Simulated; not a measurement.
```yaml
crystal:
  lattice:
    - [11.00000, 0.00000, 0.00000]
    - [0.00000, 11.00000, 0.00000]
    - [0.00000, 0.00000, 3.40793]
  atoms:
    - { symbol: Li, position: [0.50000, 0.50000, 0.00000] }
    - { symbol: F, position: [0.50000, 0.50000, 0.50000] }
```

The numbers are results of PBE (plane waves to 420 eV, PAW), not measurements. Mesh 1×1×80. No spin polarisation. It repeats along c; a and b span vacuum. A hypothetical model. It keeps the symmetry and period of its start, so it need not be a minimum against all distortions. Pairing along the axis is among the distortions not tried.

**Question.** Tabulate the two highest filled and two lowest empty levels along the axis, from the valence top.

**Answer.** 
```tsv
k (2π/c)	v2 (eV)	v1 (eV)	c1 (eV)	c2 (eV)
0.000	-0.23	-0.23	–	–
0.042	-0.22	-0.22	–	–
0.083	-0.21	-0.21	–	–
0.125	-0.20	-0.20	–	–
0.167	-0.17	-0.17	–	–
0.208	-0.15	-0.15	–	–
0.250	-0.12	-0.12	–	–
0.292	-0.09	-0.09	–	–
0.333	-0.06	-0.06	–	–
0.375	-0.04	-0.04	–	–
0.417	-0.02	-0.02	–	–
0.458	0.00	0.00	–	–
0.500	0.00	0.00	–	–
```
A dash stands for levels within 1 eV of the vacuum level or above it.
